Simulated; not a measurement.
TlBr: thickness series

Take TlBr in the CsCl type structure (space group Pm-3m, No. 221; a = 4.053 Å) as the base. Axes: x, y, z lie along the cube axes.

Free-standing slabs (2 atom(s) a layer) normal to [110] with 15 Å of vacuum; in-plane cell held at bulk.

Method: Kohn–Sham DFT with the PBE functional, run with PAW and 420 eV plane waves, no spin-orbit coupling, earlier PAW set.

Notes on the quantities. excess energy per area of both faces: slab less bulk energy over the cell's area: twice a surface energy.

```csv
change,gap character,band gap,excess energy per area of both faces,thickness between the outermost nuclei,smallest direct gap
base,–,2.00 eV,–,–,2.00 eV
1 layer,"indirect, Y → X",1.55 eV,–,–,2.05 eV
2 layers,"indirect, X → Y",2.75 eV,0.17 J/m²,2.59 Å,2.83 eV
3 layers,"indirect, Y → X",2.03 eV,0.23 J/m²,5.60 Å,2.17 eV
4 layers,"indirect, X → Y",2.33 eV,0.20 J/m²,8.42 Å,2.40 eV
5 layers,"indirect, Y → X",2.11 eV,0.22 J/m²,11.31 Å,2.15 eV
6 layers,"indirect, X → Y",2.19 eV,0.21 J/m²,14.16 Å,2.21 eV
7 layers,"indirect, Y → X",2.09 eV,0.21 J/m²,17.02 Å,2.11 eV
```

Slab and bulk use different k-meshes, which limits the precision of the excess energy. Spin-orbit coupling, missing from the scalar runs, can matter with Tl. Whether these cells are dynamically stable was not tested. Labels are those of the standard path for the cell's own space group.
